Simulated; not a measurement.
Start of a relaxation of (CdS)7/(CdSe)7 wurtzite (11-20) superlattice on CdSe:

```xyz
56
Lattice="7.5910 0.0000 0.0000 0.0000 7.1544 0.0000 0.0000 0.0000 29.5927" Properties=species:S:1:pos:R:3 pbc="T T T"
Cd     0.0000     0.0000     0.0000
S      0.0000     2.6901     0.0000
Cd     5.0606     3.5772     0.0000
S      5.0606     6.2673     0.0000
Cd     3.7955     0.0000     2.0359
S      3.7955     2.6901     2.0359
Cd     1.2652     3.5772     2.0359
S      1.2652     6.2673     2.0359
Cd     0.0000     0.0000     4.0719
S      0.0000     2.6901     4.0719
Cd     5.0606     3.5772     4.0719
S      5.0606     6.2673     4.0719
Cd     3.7955     0.0000     6.1078
S      3.7955     2.6901     6.1078
Cd     1.2652     3.5772     6.1078
S      1.2652     6.2673     6.1078
Cd     0.0000     0.0000     8.1437
S      0.0000     2.6901     8.1437
Cd     5.0606     3.5772     8.1437
S      5.0606     6.2673     8.1437
Cd     3.7955     0.0000    10.1796
S      3.7955     2.6901    10.1796
Cd     1.2652     3.5772    10.1796
S      1.2652     6.2673    10.1796
Cd     0.0000     0.0000    12.2156
S      0.0000     2.6901    12.2156
Cd     5.0606     3.5772    12.2156
S      5.0606     6.2673    12.2156
Cd     3.7955     0.0000    14.3293
Se     3.7955     2.6901    14.3293
Cd     1.2652     3.5772    14.3293
Se     1.2652     6.2673    14.3293
Cd     0.0000     0.0000    16.5209
Se     0.0000     2.6901    16.5209
Cd     5.0606     3.5772    16.5209
Se     5.0606     6.2673    16.5209
Cd     3.7955     0.0000    18.7125
Se     3.7955     2.6901    18.7125
Cd     1.2652     3.5772    18.7125
Se     1.2652     6.2673    18.7125
Cd     0.0000     0.0000    20.9042
Se     0.0000     2.6901    20.9042
Cd     5.0606     3.5772    20.9042
Se     5.0606     6.2673    20.9042
Cd     3.7955     0.0000    23.0957
Se     3.7955     2.6901    23.0957
Cd     1.2652     3.5772    23.0957
Se     1.2652     6.2673    23.0957
Cd     0.0000     0.0000    25.2873
Se     0.0000     2.6901    25.2873
Cd     5.0606     3.5772    25.2873
Se     5.0606     6.2673    25.2873
Cd     3.7955     0.0000    27.4790
Se     3.7955     2.6901    27.4790
Cd     1.2652     3.5772    27.4790
Se     1.2652     6.2673    27.4790
```

Level of theory: PBE (plane waves to 420 eV, PAW). Scalar-relativistic, without spin–orbit coupling. Its k-point mesh 3×4×1, Fermi–Dirac width 0.01 eV.

Held fixed: cell quantities a, b, angles; free forces relaxed under 0.02 eV/Å.

Question: What does it relax into, and how much energy is released?

Answer: The energy falls by 0.296 eV, and the end has space group Pmc2_1, which the start had and the run cannot lower.

```xyz
56
Lattice="7.5910 0.0000 0.0000 0.0000 7.1544 0.0000 0.0000 0.0000 29.4033" Properties=species:S:1:pos:R:3 pbc="T T T"
Cd    -0.0410     0.0661     0.0588
S     -0.0647     2.6844     0.0434
Cd     5.1017     3.6433     0.0588
S      5.1254     6.2616     0.0434
Cd     3.7745     0.0626     2.0422
S      3.7289     2.6962     2.0499
Cd     1.2861     3.6398     2.0422
S      1.3318     6.2734     2.0499
Cd    -0.0114     0.0590     4.0608
S     -0.0695     2.6968     4.0522
Cd     5.0721     3.6362     4.0608
S      5.1302     6.2740     4.0522
Cd     3.7888     0.0549     6.0687
S      3.7231     2.6942     6.0687
Cd     1.2718     3.6321     6.0687
S      1.3375     6.2714     6.0687
Cd    -0.0114     0.0590     8.0766
S     -0.0695     2.6968     8.0852
Cd     5.0721     3.6362     8.0766
S      5.1302     6.2740     8.0852
Cd     3.7745     0.0626    10.0952
S      3.7289     2.6962    10.0875
Cd     1.2861     3.6398    10.0952
S      1.3318     6.2734    10.0875
Cd    -0.0410     0.0661    12.0785
S     -0.0647     2.6844    12.0940
Cd     5.1017     3.6433    12.0785
S      5.1254     6.2616    12.0940
Cd     3.8437    -0.0393    14.1692
Se     3.7702     2.6640    14.1985
Cd     1.2169     3.5379    14.1692
Se     1.2904     6.2412    14.1985
Cd     0.0186    -0.0339    16.3914
Se    -0.0147     2.6567    16.3847
Cd     5.0420     3.5433    16.3914
Se     5.0753     6.2339    16.3847
Cd     3.8039    -0.0304    18.5743
Se     3.7864     2.6570    18.5847
Cd     1.2568     3.5469    18.5743
Se     1.2742     6.2342    18.5847
Cd     0.0035    -0.0268    20.7704
Se    -0.0045     2.6604    20.7704
Cd     5.0572     3.5504    20.7704
Se     5.0651     6.2377    20.7704
Cd     3.8039    -0.0304    22.9665
Se     3.7864     2.6570    22.9560
Cd     1.2568     3.5469    22.9665
Se     1.2742     6.2342    22.9560
Cd     0.0186    -0.0339    25.1493
Se    -0.0147     2.6567    25.1560
Cd     5.0420     3.5433    25.1493
Se     5.0753     6.2339    25.1560
Cd     3.8437    -0.0393    27.3715
Se     3.7702     2.6640    27.3422
Cd     1.2169     3.5379    27.3715
Se     1.2904     6.2412    27.3422
```
